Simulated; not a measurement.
An input for (AlN)5/(MgO)5 wurtzite (10-10) superlattice on AlN (MgO held in this type, which need not be the stable form):

Input:
```yaml
crystal:
  lattice:
    - [3.130228812, 0.0, 0.0]
    - [0.0, 5.018152871, 0.0]
    - [0.0, 0.0, 28.259086808]
  atoms:
    - { symbol: Al, position: [0.0, 0.0, 0.0] }
    - { symbol: N, position: [0.0, 0.376, 0.0] }
    - { symbol: Al, position: [0.5, 0.5, 0.0319765] }
    - { symbol: N, position: [0.5, 0.876, 0.0319765] }
    - { symbol: Al, position: [0.5, 0.0, 0.0959295] }
    - { symbol: N, position: [0.5, 0.376, 0.0959295] }
    - { symbol: Al, position: [0.0, 0.5, 0.1279059] }
    - { symbol: N, position: [0.0, 0.876, 0.1279059] }
    - { symbol: Al, position: [0.0, 0.0, 0.191859] }
    - { symbol: N, position: [0.0, 0.376, 0.191859] }
    - { symbol: Al, position: [0.5, 0.5, 0.2238354] }
    - { symbol: N, position: [0.5, 0.876, 0.2238354] }
    - { symbol: Al, position: [0.5, 0.0, 0.2877884] }
    - { symbol: N, position: [0.5, 0.376, 0.2877884] }
    - { symbol: Al, position: [0.0, 0.5, 0.3197649] }
    - { symbol: N, position: [0.0, 0.876, 0.3197649] }
    - { symbol: Al, position: [0.0, 0.0, 0.3837179] }
    - { symbol: N, position: [0.0, 0.376, 0.3837179] }
    - { symbol: Al, position: [0.5, 0.5, 0.4156944] }
    - { symbol: N, position: [0.5, 0.876, 0.4156944] }
    - { symbol: Mg, position: [0.5, 0.0, 0.4823611] }
    - { symbol: O, position: [0.5, 0.376, 0.4823611] }
    - { symbol: Mg, position: [0.0, 0.5, 0.5170512] }
    - { symbol: O, position: [0.0, 0.876, 0.5170512] }
    - { symbol: Mg, position: [0.0, 0.0, 0.5864316] }
    - { symbol: O, position: [0.0, 0.376, 0.5864316] }
    - { symbol: Mg, position: [0.5, 0.5, 0.6211217] }
    - { symbol: O, position: [0.5, 0.876, 0.6211217] }
    - { symbol: Mg, position: [0.5, 0.0, 0.6905021] }
    - { symbol: O, position: [0.5, 0.376, 0.6905021] }
    - { symbol: Mg, position: [0.0, 0.5, 0.7251923] }
    - { symbol: O, position: [0.0, 0.876, 0.7251923] }
    - { symbol: Mg, position: [0.0, 0.0, 0.7945726] }
    - { symbol: O, position: [0.0, 0.376, 0.7945726] }
    - { symbol: Mg, position: [0.5, 0.5, 0.8292628] }
    - { symbol: O, position: [0.5, 0.876, 0.8292628] }
    - { symbol: Mg, position: [0.5, 0.0, 0.8986432] }
    - { symbol: O, position: [0.5, 0.376, 0.8986432] }
    - { symbol: Mg, position: [0.0, 0.5, 0.9333333] }
    - { symbol: O, position: [0.0, 0.876, 0.9333333] }
basis:
  ecutwfc: 420
  ecutrho_ratio: 4
  xc_grid: 2
kpoints:
  mp_grid: { grid: [8, 5, 1] }
hamiltonian:
  xc: pbe
  dispersion: none
  pseudopotentials: { kind: paw }
scf:
  n_extra_bands: 18
  occupations: { method: fermi_dirac, width: 0.01 }
output:
  forces: true
  stress: true
  eigenstates:
    kpoints:
      - [0, 0, 0]
      - [0, 0, 0.5]
      - [0.5, 0.5, 0]
      - [0.5, 0, 0]
      - [0, 0.5, 0]
    e_range: [-4.0, 6.0]
    localisation: true
relax:
  f_tol: 0.02
  max_steps: 60
  cell: { fix: [a, b, angles], stress_tol: 0.08 }
```

Computed with PBE (plane waves to 420 eV, PAW). Scalar-relativistic, without spin–orbit coupling. Its k-point mesh 8×5×1, Fermi–Dirac width 0.01 eV.

Write the closing report of this run, without the band table and long remarks, to eight decimals at most.


```
SCF converged after 6 iterations
Free energy (F): -34181.796280 eV
Harris-Foulkes:  -34181.796280 eV  (|F-HF|=2.40e-10)
Internal energy: -34181.796280 eV  (E = F + TS)
E sigma→0 (E₀):  -34181.796280 eV
Fermi energy:    7.958999 eV
--- Per-component energies (eV) ---
  E_band       = -3182.657017
  E_kinetic    = 4133.236534
  E_local      = -53600.029181  (includes V_loc(G=0)·N_el)
  E_nonlocal   = 1983.530416
  E_hartree    = 23785.185005
  E_xc         = -2063.150296
  E_vxc        = -2417.572399  (∫ρ·V_xc dr)
  E_paw        = -10449.099697  (= ΣΔE_a)
  E_vpaw       = -852.221455  (= ΣTr[D̂ρ^β])
  E_aug_tail   = 0.025582  (compensation charges beyond the density's cutoff)
  E_ewald      = 2028.505357
  E_smearing   = 0.000000  (= −TS)
  E_closure    = 0.000000  (closes the sum)
  Σ components = -34181.796280   (vs F -34181.796280, Δ=0.00e0)
--- Forces (eV/Å), atoms counted from 1 ---
  atom   1  Al     0.00000000     0.00039399     0.00110574
  atom   2  N      0.00000000    -0.00309593    -0.00158345
  atom   3  Al     0.00000000     0.00067116     0.00007312
  atom   4  N      0.00000000     0.00117955     0.00081917
  atom   5  Al     0.00000000    -0.00027693    -0.00158423
  atom   6  N      0.00000000     0.00013249     0.00090409
  atom   7  Al     0.00000000    -0.00005338    -0.00052278
  atom   8  N     0.00000000     0.00010636     0.00084288
  atom   9  Al     0.00000000    -0.00001746    -0.00010315
  atom  10  N     0.00000000     0.00002917     0.00042064
  atom  11  Al     0.00000000    -0.00001746     0.00010315
  atom  12  N     0.00000000     0.00002917    -0.00042064
  atom  13  Al     0.00000000    -0.00005338     0.00052278
  atom  14  N     0.00000000     0.00010636    -0.00084288
  atom  15  Al     0.00000000    -0.00027693     0.00158423
  atom  16  N      0.00000000     0.00013249    -0.00090409
  atom  17  Al     0.00000000     0.00067116    -0.00007312
  atom  18  N      0.00000000     0.00117955    -0.00081917
  atom  19  Al     0.00000000     0.00039399    -0.00110574
  atom  20  N      0.00000000    -0.00309593     0.00158345
  atom  21  Mg     0.00000000    -0.00013313    -0.00179215
  atom  22  O      0.00000000     0.00285405     0.00116036
  atom  23  Mg     0.00000000     0.00106896    -0.00188997
  atom  24  O     0.00000000    -0.00241285     0.00228610
  atom  25  Mg     0.00000000     0.00045277    -0.00182633
  atom  26  O      0.00000000    -0.00004361     0.00190242
  atom  27  Mg     0.00000000    -0.00058051    -0.00126191
  atom  28  O      0.00000000     0.00016406     0.00168824
  atom  29  Mg     0.00000000    -0.00051183    -0.00056759
  atom  30  O      0.00000000     0.00004176     0.00058897
  atom  31  Mg     0.00000000    -0.00051183     0.00056759
  atom  32  O      0.00000000     0.00004176    -0.00058897
  atom  33  Mg     0.00000000    -0.00058051     0.00126191
  atom  34  O      0.00000000     0.00016406    -0.00168824
  atom  35  Mg     0.00000000     0.00045277     0.00182633
  atom  36  O      0.00000000    -0.00004361    -0.00190242
  atom  37  Mg     0.00000000     0.00106896     0.00188997
  atom  38  O     0.00000000    -0.00241285    -0.00228610
  atom  39  Mg     0.00000000    -0.00013313     0.00179215
  atom  40  O      0.00000000     0.00285405    -0.00116036
  max |Σ_I F_I| component: 6.26e-5 eV/Å
--- Stress (GPa, compression-positive) ---
        5.440389       0.000000       0.000000
        0.000000       2.648473       0.000000
        0.000000       0.000000       0.038591
  P = ⅓ Tr σ = 2.7092 GPa (27.092 kbar)
--- Relaxed structure (6 steps of the walk, 6 accepted, 1 SCFs on fresh bases) ---
  F+E_penalty+E_count = -34181.79628043 eV   max|allowed force component| = 3.094e-3 eV/Å   (the final SCF, on the basis selected at the relaxed cell)
  cell:  # Å, volume = 445.9394 Å³
    - [3.13022881, 0.0, 0.0]
    - [0.0, 5.01815287, 0.0]
    - [0.0, 0.0, 28.38937484]
  atoms:
    - { symbol: Al, position: [0.0, -0.00693568, 0.00183908] }
    - { symbol: N, position: [0.0, 0.36514955, 0.00301392] }
    - { symbol: Al, position: [0.5, 0.48294682, 0.03336878] }
    - { symbol: N, position: [0.5, 0.86535869, 0.03183086] }
    - { symbol: Al, position: [0.5, -0.01492398, 0.09622300] }
    - { symbol: N, position: [0.5, 0.36597490, 0.09721264] }
    - { symbol: Al, position: [0.0, 0.48405806, 0.12862465] }
    - { symbol: N, position: [0.0, 0.86584354, 0.12787366] }
    - { symbol: Al, position: [0.0, -0.01550730, 0.19168977] }
    - { symbol: N, position: [0.0, 0.36590983, 0.19230338] }
    - { symbol: Al, position: [0.5, 0.48449270, 0.22400461] }
    - { symbol: N, position: [0.5, 0.86590983, 0.22339100] }
    - { symbol: Al, position: [0.5, -0.01594194, 0.28706973] }
    - { symbol: N, position: [0.5, 0.36584354, 0.28782072] }
    - { symbol: Al, position: [0.0, 0.48507602, 0.31947138] }
    - { symbol: N, position: [0.0, 0.86597490, 0.31848174] }
    - { symbol: Al, position: [0.0, -0.01705318, 0.38232560] }
    - { symbol: N, position: [0.0, 0.36535869, 0.38386352] }
    - { symbol: Al, position: [0.5, 0.49306432, 0.41385530] }
    - { symbol: N, position: [0.5, 0.86514955, 0.41268046] }
    - { symbol: Mg, position: [0.5, -0.00456248, 0.47994532] }
    - { symbol: O, position: [0.5, 0.39737301, 0.47738897] }
    - { symbol: Mg, position: [0.0, 0.50347220, 0.51609531] }
    - { symbol: O, position: [0.0, 0.89841413, 0.51856593] }
    - { symbol: Mg, position: [0.0, 0.00297928, 0.58508043] }
    - { symbol: O, position: [0.0, 0.39929241, 0.58338006] }
    - { symbol: Mg, position: [0.5, 0.50333810, 0.62127354] }
    - { symbol: O, position: [0.5, 0.89916623, 0.62259485] }
    - { symbol: Mg, position: [0.5, 0.00332807, 0.68961488] }
    - { symbol: O, position: [0.5, 0.39932460, 0.68848503] }
    - { symbol: Mg, position: [0.0, 0.50332807, 0.72607950] }
    - { symbol: O, position: [0.0, 0.89932460, 0.72720935] }
    - { symbol: Mg, position: [0.0, 0.00333810, 0.79442084] }
    - { symbol: O, position: [0.0, 0.39916623, 0.79309953] }
    - { symbol: Mg, position: [0.5, 0.50297928, 0.83061395] }
    - { symbol: O, position: [0.5, 0.89929241, 0.83231432] }
    - { symbol: Mg, position: [0.5, 0.00347220, 0.89959907] }
    - { symbol: O, position: [0.5, 0.39841413, 0.89712845] }
    - { symbol: Mg, position: [0.0, 0.49543752, 0.93574906] }
    - { symbol: O, position: [0.0, 0.89737301, 0.93830541] }
```

Cost: about 16 core-minutes (a rough figure).
